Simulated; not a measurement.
Start from PtS2 in the CdI2 type structure (space group P-3m1, No. 164; a = 3.5836 Å, c = 4.6564 Å, relaxed with PBE-D3(BJ), which puts the layers too close together here; layered, stacked along the Cartesian z axis).

Modification: a negative pressure, −1 GPa.

Levels (PAW): PBE-D3(BJ) (420 eV, no spin-orbit coupling); r2SCAN (500 eV, spin-orbit coupling left out); HSE06 (420 eV, no spin-orbit coupling); PBE+SOC (420 eV, spin-orbit coupling included).

One geometry, relaxed with PBE-D3(BJ), under each level:

The valence-band top lists the three highest levels at Γ (Kramers pairs under SOC), from the VBM.

```json
[
 {"level": "PBE-D3(BJ)", "band gap": "0.25 eV", "lowest conduction level above the VBM at special points": "K 0.33 eV; M 0.96 eV; L 1.06 eV; Γ 1.45 eV", "valence-band top at Γ": "0.00, -1.46, -1.46 eV", "electron mass": "–", "hole mass": "0.35 mₑ along c, 0.77 mₑ across (at Γ)"},
 {"level": "r2SCAN", "band gap": "0.38 eV", "lowest conduction level above the VBM at special points": "K 0.45 eV; M 1.09 eV; L 1.18 eV; Γ 1.57 eV", "valence-band top at Γ": "–", "electron mass": "–", "hole mass": "0.36 mₑ along c, 0.71 mₑ across (at Γ)"},
 {"level": "HSE06", "band gap": "0.71 eV", "lowest conduction level above the VBM at special points": "K 0.84 eV; M 1.52 eV; L 1.59 eV; Γ 1.97 eV", "valence-band top at Γ": "–", "electron mass": "–", "hole mass": "–"},
 {"level": "PBE+SOC", "band gap": "0.26 eV", "lowest conduction level above the VBM at special points": "K 0.26 eV; M 0.98 eV; L 1.06 eV; Γ 1.32 eV", "valence-band top at Γ": "0.00, -1.36, -1.62 eV", "electron mass": "0.35 mₑ along c, 0.47 mₑ across (at K)", "hole mass": "0.35 mₑ along c, 0.79 mₑ across (at Γ)"}
]
```

Single points use the geometry relaxed with PBE-D3(BJ). Their cutoffs differ, which shifts pressures a little. HSE06 gaps are upper bounds (no full band path). The spin-orbit shifts are approximate. Spin-orbit coupling, missing from the scalar runs, can matter with Pt. Load acts through the strain it causes; cell and atoms are relaxed under it. Masses are band curvatures over ±0.01 Å⁻¹ around the edge. Whether these cells are dynamically stable was not tested. The runs without spin-orbit coupling are not spin-polarised. A zero or small gap of PtS2 can be the functional's error rather than a property of the material.
